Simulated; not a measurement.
Unnamed-code run on a (100) slab of K3AuO (cut from a parent of space group no. 221; 10 atoms in the cell): self-consistent single point.

Method: PBEsol, default PAW files made with PBE (plane waves; the unnamed code).

```yaml
crystal:
  lattice:
    - [5.24000, 0.00000, 0.00000]
    - [0.00000, 5.24000, 0.00000]
    - [0.00000, 0.00000, 17.86000]
  atoms:
    - { symbol: K, position: [0.50000, 0.00000, 0.27996] }
    - { symbol: K, position: [0.50000, 0.50000, 0.42665] }
    - { symbol: K, position: [0.00000, 0.50000, 0.27996] }
    - { symbol: K, position: [0.50000, 0.00000, 0.57335] }
    - { symbol: K, position: [0.50000, 0.50000, 0.72005] }
    - { symbol: K, position: [0.00000, 0.50000, 0.57335] }
    - { symbol: Au, position: [0.00000, 0.00000, 0.42665] }
    - { symbol: Au, position: [0.00000, 0.00000, 0.72005] }
    - { symbol: O, position: [0.50000, 0.50000, 0.27996] }
    - { symbol: O, position: [0.50000, 0.50000, 0.57335] }
```

Reference input (self-consistent single point, DFT, PBEsol, plane waves, default PAW files made with PBE): basis.ecutwfc = 420 eV; kpoints.mp_grid.grid = 5 5 1; hamiltonian.xc = pbesol; hamiltonian.pseudopotentials = {kind: paw} (the program's default PAW files); scf.occupations.method = cold; scf.occupations.width = 0.1 eV. This run's input differs from it in these lines:

Unnamed-code input:
```diff
@@ -17,3 +17,3 @@
 basis:
-  ecutwfc: 420.0
+  ecutwfc: 485.0
 kpoints:
```

Log, with long lists cut:

```
SCF iter   1: F=—  HF=-36232.916177 eV  |F-HF|=—  |Δ(HF+E_count)|=         —  Δρ=5.22e-3  dr2=1.47e-1  ethr=1.77e-3  ⟨swp⟩=10.7  Hψ=1715  notcnv=0
all-band conjugate gradients solve this SCF's bands
preconditioner: auto → Resta (q_TF=auto, 2.107 Å⁻¹)
SCF iter   2: F=—  HF=-36232.924193 eV  |F-HF|=—  |Δ(HF+E_count)|=   5.90e-3  S|Δr|=   1.71e-2  Δρ=4.91e-3  dr2=1.46e-1  ethr=1.41e-4  ⟨swp⟩=2.0  Hψ=703  notcnv=0  defer=20
   [... lines left out ...]
SCF iter   9: F=-36232.902766 eV  HF=-36232.902766 eV  |F-HF|=3.48e-8  |Δ(HF+E_count)|=   5.06e-7  S|Δr|=   1.56e-7  Δρ=2.63e-6  dr2=4.71e-8  ethr=9.62e-11  ⟨swp⟩=15.0  Hψ=1929  notcnv=0
Mixer restart at iter 9: flushing history
SCF iter  10: F=—  HF=-36232.902785 eV  |F-HF|=—  |Δ(HF+E_count)|=         —  Δρ=6.46e-7  dr2=2.48e-9  ethr=4.53e-11  ⟨swp⟩=2.0  Hψ=631  notcnv=0
SCF iter  11: F=-36232.902785 eV  HF=-36232.902785 eV  |F-HF|=1.02e-10  |Δ(HF+E_count)|=  8.80e-10  S|Δr|=  7.66e-10  Δρ=4.09e-7  dr2=1.02e-9  ethr=2.38e-12  ⟨swp⟩=5.5  Hψ=956  notcnv=0
SCF 1 converged in 11 iterations: F = -36232.902785 eV  dr2 = 1.02e-9
Stability not checked (fill_not_monotonic)
Free energy (F): -36232.902785 eV
F+E_penalty+E_count: -36232.902785 eV  (lagrangian_ev)
Internal energy: -36232.902785 eV  (E = F + TS)
E sigma→0 (E₀):  -36232.902785 eV
Fermi energy:    2.395877 eV
Smearing:        width narrowed from 0.1000 eV (input) to 0.0817 eV after iteration 9, whose occupations did not sum to the number of electrons (Fermi level in …
--- Forces (eV/Å), atoms counted from 1 ---
  atom   1  K     -0.00000000     0.00000000    -0.08661811
   [... lines left out ...]
  atom  10  O      0.00000000     0.00000000     0.28350704
--- Stress (GPa, compression-positive) ---
       -0.685420       0.000000       0.000000
        0.000000      -0.685420       0.000000
        0.000000       0.000000      -0.529556
  P = ⅓ Tr σ = -0.6335 GPa (-6.335 kbar)
  The stress holds the Pulay correction. Without it, at fixed plane waves, as pw.x and ABINIT print it: P = -0.6366 GPa
```

The run converged in 11 iterations. Against the reference run the free energy drops by 1.4 meV/atom, the largest force stays at 0.329 eV/Å and the gap on the mesh stays at 0.615 eV.

The starting cell comes from a database of published, mostly measured structures (it also holds non-ambient and calculated ones), without a prior relaxation at this level. The slab is cut from that crystal, and its faces are unrelaxed. Spin-orbit coupling is off. Spin polarisation is off, though cut faces can carry moments; a gap of a slab can lie between surface states. The two faces of this cut differ, and no dipole correction was used.
